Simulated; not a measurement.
The parent structure is AlHO₂ (space group Cmc2_1, No. 36; a = 2.869 Å, b = 11.883 Å, c = 3.715 Å; layered, stacked along the b axis).

Levels (PAW): PBEsol (420 eV, spin-orbit coupling left out); HSE06 (420 eV, spin-orbit coupling left out).

The geometry is relaxed with PBEsol.

- PBEsol band gap: 5.40 eV

With HSE06 at the same geometry, the band gap grows by 1.92 eV (5.40 eV → 7.32 eV).

Single points use the geometry relaxed with PBEsol. HSE06 gaps are upper bounds (no full band path). Whether these cells are dynamically stable was not tested. No dispersion term is included in the PBEsol runs.
